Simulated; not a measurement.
OH on the 1x1 (101) surface of anatase TiO2 (cut with top plane O), one in a 2x1 cell, energies for each (39.6 Å²). Energies are against H2O(g) − ½ H2(g), without zero-point or thermal terms; each row is named by its start (#2, #3: further inequivalent places of a kind).

Method: PBE (plane waves to 420 eV, PAW).

Slab: 38 atoms, 9.4 Å thick at the start under the adsorbate (thin: gaps and levels are the slab's own); k 3x4x1, smearing 0.01 eV, dipole-corrected; 14 atoms held, the rest relaxed; each run with such symmetry as its start has; spin-polarised, no spin-orbit, no U, no dispersion correction.

A negative adsorption energy means that the adsorbate is more stable on the surface than in its reference. Starts that drift may end in the same place. Heights count from the host atoms within 0.3 Å of the top one.

```
starting site                       E_ads (eV)  height (Å)  nearest host atom (Å)  bonded to  change of the vacuum step (eV)  lateral drift (Å)  moment (μB)
----------------------------------  ----------  ----------  ---------------------  ---------  ------------------------------  -----------------  -----------
top O                                     2.35        1.25                Ti 2.07         Ti                           -0.34                1.7          1.0
top O #2                                  2.29        1.06                Ti 2.09         Ti                           -0.38                1.2          1.0
over Ti at depth 0.9 Å                    2.35        1.25                Ti 2.08         Ti                           -0.30                0.1          1.0
over Ti at depth 1.4 Å                    2.86        0.85                 O 2.08         Ti                           -0.66                0.3          1.0
hollow O-O-O over O at depth 4.4 Å        2.35        1.25                Ti 2.08         Ti                           -0.32                2.3          1.0
bridge O-O-O (span 3.8 Å)                 2.37        0.85                Ti 2.07         Ti                           -0.01                2.3          1.0
bridge O-O (span 2.8 Å)                   2.35        1.25                Ti 2.07         Ti                           -0.33                1.0          1.0
```
